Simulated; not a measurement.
Starting geometry of a relaxation of a model of amorphous Hf18O37Mg, as a machine-learned potential (CHGNet) left it. It is a model cell: composition and starting density were chosen by hand, and all elements were melted together.

```
CELL_PARAMETERS angstrom
      8.96790     0.00000     0.00000
      0.00000     8.96790     0.00000
      0.00000     0.00000     8.96790
ATOMIC_POSITIONS crystal
  Hf 0.57976 0.43858 0.72230
  Hf 0.59652 0.86854 0.88952
  Hf 0.99366 0.68443 0.81063
  Hf 0.06590 0.77473 0.37775
  Hf 0.47226 0.83677 0.24135
  Hf 0.82231 0.28348 0.49924
  Hf 0.12181 0.04904 0.68319
  Hf 0.37285 0.23179 0.96410
  Hf 0.50653 0.42917 0.26185
  Hf 0.05098 0.02650 0.04298
  Hf 0.94851 0.33367 0.86882
  Hf 0.19101 0.15799 0.34168
  Hf 0.24193 0.63817 0.04428
  Hf 0.73828 0.14217 0.19074
  Hf 0.22523 0.40931 0.57111
  Hf 0.73240 0.72691 0.54478
  Hf 0.51483 0.05031 0.55805
  Hf 0.36218 0.71377 0.63038
  O  0.14831 0.18531 0.87830
  O  0.58688 0.63331 0.21555
  O  0.24631 0.10902 0.12323
  O  0.30786 0.35274 0.34545
  O  0.97635 0.11846 0.24082
  O  0.66596 0.91960 0.67485
  O  0.94205 0.77045 0.61043
  O  0.27021 0.73141 0.25592
  O  0.40778 0.03167 0.35274
  O  0.04565 0.31798 0.44556
  O  0.44190 0.50838 0.53378
  O  0.41601 0.79667 0.01525
  O  0.27566 0.18408 0.57559
  O  0.61235 0.24598 0.61249
  O  0.75023 0.50313 0.57054
  O  0.54283 0.24679 0.12310
  O  0.52415 0.79835 0.46592
  O  0.86478 0.14831 0.99163
  O  0.33639 0.92942 0.66529
  O  0.49860 0.07625 0.87348
  O  0.23007 0.67288 0.81802
  O  0.10600 0.97298 0.46258
  O  0.79804 0.74979 0.91688
  O  0.03591 0.52522 0.99415
  O  0.37104 0.37515 0.78477
  O  0.84697 0.72767 0.34993
  O  0.74372 0.40883 0.86908
  O  0.36079 0.45748 0.07361
  O  0.55016 0.67140 0.75499
  O  0.71999 0.08233 0.41067
  O  0.03204 0.81610 0.13808
  O  0.72662 0.35107 0.30068
  O  0.66101 0.92729 0.12550
  O  0.18313 0.63393 0.50908
  O  0.06093 0.90577 0.84682
  O  0.04132 0.46649 0.71031
  O  0.93261 0.18044 0.68051
  Mg 0.79877 0.72590 0.13705
```

The numbers are results of PBE, scalar-relativistic without spin-orbit coupling (plane waves to 420 eV, PAW), not measurements. Sampling: the zone centre alone; Fermi-Dirac width 0.02 eV; no spin polarisation. The cell may change its shape at fixed volume.

Bonds are counted up to Hf-Hf 3.34 Å, Hf-O 2.60 Å, Hf-Mg 3.27 Å, O-O 1.58 Å, O-Mg 2.48 Å, Mg-Mg 3.19 Å. Two cations that share two anions don't count as bonded, nor two that share one unless they lie closer than Hf-Hf 3.25 Å, Hf-Mg 3.18 Å, Mg-Mg 3.10 Å.

### Question
What does the relaxation do?

### Answer
The energy falls by 35 meV/atom in 14 steps, and the largest force component goes from 0.41 to 0.009 eV/Å. Self-consistency was reached. Stress components of up to 0.8 GPa stay. Mean coordination at one set of cut-offs (metal atoms count anions alone where O, N, F or Cl are present): Hf 6.06 to 6.22, O 3.08 to 3.14, Mg 5.00 to 4.00.

### Question
How do the atoms move (Å, apart from the cell's own change and a common shift)?

### Answer

| atom | dx | dy | dz |
|---|---|---|---|
| Mg56 | 0.19 | -0.48 | -0.15 |
| O49 | 0.32 | 0.15 | 0.06 |
| O42 | -0.19 | 0.24 | 0.10 |
| Hf6 | 0.05 | -0.20 | -0.19 |
| O26 | 0.11 | -0.23 | 0.12 |
| O44 | 0.15 | -0.19 | -0.13 |
| O50 | -0.21 | -0.11 | 0.09 |
| O45 | -0.20 | 0.07 | 0.11 |
| Hf14 | -0.22 | -0.07 | -0.03 |
| O20 | 0.16 | -0.06 | -0.14 |
| O36 | 0.01 | 0.15 | 0.16 |
| O52 | 0.02 | 0.08 | 0.20 |
| O23 | -0.07 | 0.09 | 0.17 |
| Hf16 | 0.00 | -0.17 | -0.12 |
| O48 | -0.06 | -0.18 | -0.09 |
| O51 | -0.13 | 0.04 | -0.13 |
| O33 | 0.12 | -0.14 | -0.05 |
| Hf3 | 0.04 | 0.09 | -0.16 |
| Hf13 | -0.12 | 0.13 | -0.01 |
| O55 | -0.05 | 0.13 | 0.07 |
| Hf11 | -0.14 | 0.05 | 0.02 |
| Hf10 | 0.06 | 0.10 | 0.08 |
| Hf8 | -0.05 | 0.13 | 0.00 |
| Hf9 | -0.08 | 0.11 | -0.04 |
| O25 | -0.11 | 0.00 | -0.08 |
| O54 | 0.01 | 0.03 | 0.13 |
| O53 | -0.09 | 0.10 | 0.00 |
| O47 | 0.05 | 0.02 | -0.12 |
| Hf5 | 0.04 | -0.10 | -0.07 |
| O28 | 0.05 | 0.05 | 0.10 |
| O24 | -0.03 | -0.07 | -0.09 |
| O46 | -0.10 | 0.06 | 0.02 |
| O21 | 0.02 | 0.11 | 0.00 |
| O22 | 0.06 | -0.06 | 0.07 |
| Hf15 | 0.09 | 0.00 | 0.06 |
| O34 | -0.08 | 0.06 | -0.04 |
| O35 | 0.03 | -0.06 | -0.08 |
| O32 | 0.08 | -0.06 | -0.01 |
| Hf4 | 0.04 | 0.00 | 0.09 |
| O29 | 0.08 | -0.03 | -0.04 |
| Hf12 | 0.06 | -0.01 | 0.06 |
| O19 | -0.02 | 0.05 | 0.06 |
| O37 | 0.00 | 0.04 | 0.07 |
| Hf18 | 0.05 | 0.05 | -0.03 |
| O40 | -0.03 | 0.04 | 0.05 |
| Hf7 | -0.01 | 0.04 | 0.05 |
| O27 | 0.01 | -0.07 | -0.01 |
| O41 | -0.01 | -0.02 | -0.07 |
| O38 | 0.02 | 0.06 | -0.02 |
| Hf17 | 0.05 | -0.02 | -0.02 |
| Hf2 | -0.02 | 0.03 | -0.05 |
| O39 | 0.04 | 0.03 | 0.03 |
| O31 | 0.03 | -0.01 | 0.03 |
| O43 | -0.02 | 0.02 | -0.04 |
| O30 | -0.04 | 0.00 | 0.01 |
| Hf1 | 0.03 | 0.00 | -0.03 |
